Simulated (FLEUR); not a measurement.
A self-consistent single point of ZrHg3 (Pm-3m, 4 atoms in the cell) with FLEUR.

Level of theory: LDA (Perdew-Zunger), all-electron FLAPW (FLEUR), scalar-relativistic valence with spin-orbit coupling in second variation in FLEUR.

```
ZrHg3
1.0
    4.41774     0.00000     0.00000
    0.00000     4.41774     0.00000
    0.00000     0.00000     4.41774
Zr Hg
1 3
Direct
  0.00000   0.00000   0.00000
  0.50000   0.50000   0.00000
  0.00000   0.50000   0.50000
  0.50000   0.00000   0.50000
```

Reference input (self-consistent single point, DFT, LDA (Perdew-Zunger), all-electron FLAPW (FLEUR), scalar-relativistic valence): Kmax = 3.8 1/bohr; GmaxXC = 15.2 1/bohr; xcFunctional = pz; jspins = 1; l_soc = F; mode = gauss; fermiSmearingEnergy = 0.00367493 Htr; mesh (inpgen div1-3) = 8 8 8; inpgen gamma flag = true; Gmax = 15.2 1/bohr; numbands = 0; maxIterBroyd = 25. This run's input differs from it in these lines:

```diff
@@ -18,2 +18,3 @@
 &kpt div1=8 div2=8 div3=8 gamma=t /
+&soc 0.0 0.0 /
 &end /
@@ -31,5 +32,5 @@
       <magnetism jspins="1"/>
-      <soc l_soc="F" theta="0.0" phi="0.0" spav="F"/>
+      <soc l_soc="T" theta="0.0" phi="0.0" spav="F"/>
       <expertModes spex="0" secvar="F"/>
-      <geometryOptimization l_f="T" forcealpha="1.0" forcemix="BFGS" epsdisp="0.00001" epsforce="0.00001"/>
+      <geometryOptimization l_f="F" forcealpha="1.0" forcemix="BFGS" epsdisp="0.00001" epsforce="0.00001"/>
       <ldaU l_linMix="F" mixParam="0.05" spinf="1.0"/>
@@ -85,2 +86,5 @@
          <relPos label="                   2">1.000/2.000 1.000/2.000 .0000000000</relPos>
+         <force calculate="T" relaxXYZ="TTT"/>
+      </atomGroup>
+      <atomGroup species="Mercury (Hg)">
          <relPos label="                   3">.0000000000 1.000/2.000 1.000/2.000</relPos>
```

The program printed (abridged):

```
 Iteration:     1   Distance:      16.19759148 me/bohr^3
 Iteration:     2   Distance:      14.53441264 me/bohr^3
 Iteration:     3   Distance:       7.10469097 me/bohr^3
 Iteration:     4   Distance:       3.97377042 me/bohr^3
 Iteration:     5   Distance:       2.83982581 me/bohr^3
   [... 9 lines left out ...]
 Iteration:    15   Distance:       0.00001989 me/bohr^3
 Iteration:    16   Distance:       0.00001275 me/bohr^3
 Iteration:    17   Distance:       0.00001040 me/bohr^3
 Iteration:    18   Distance:       0.00000620 me/bohr^3
 Run finished successfully
 Stop message:
   all done

[file out, last iteration]
             iter=     18
[...]
          total density-effective poten   -1.1014819485E+05
          total charge density-energy d   -1.1989177877E+03
 Updated energy parameters for spin:           1
[...]
 fermi energy and band-weighting factors:
   [... 23 lines left out ...]

[...]
FERMIE:
          first approx. to ef    (T=0)  :   0.383775 htr   (energy of the highest occ. eigenvalue)
          number of occ. states  (T=0)  :       5937
          first approx. to seigv (T=0)  : -70.747067 htr
          sum of weights of occ. states :  66.000000
          sum of semicore charge        :   0.000000 e
          fermi energy=   0.38441 har   work function= -10.46022 ev
          number of valence electrons= 132.00000
   [... lines left out ...]
     k-point=    7
   [... 10 lines left out ...]
     k-point=    8
   [... 10 lines left out ...]
     k-point=    9
   [... 10 lines left out ...]
     k-point=   10
   [... 10 lines left out ...]
     k-point=   11
   [... 10 lines left out ...]
     k-point=   12
   [... 10 lines left out ...]
     k-point=   13
   [... 10 lines left out ...]
     k-point=   14
   [... 10 lines left out ...]
     k-point=   15
   [... 9 lines left out ...]
```

The run converged in 18 iterations. 

The starting cell comes from a database of computed structures (which also holds hypothetical and non-ambient phases and stackings), without a prior relaxation at this level. Values depend on the basis (sphere radii, cutoffs, local orbitals), which need not be converged.

Cost on one core of a shared machine: roughly 7 min.
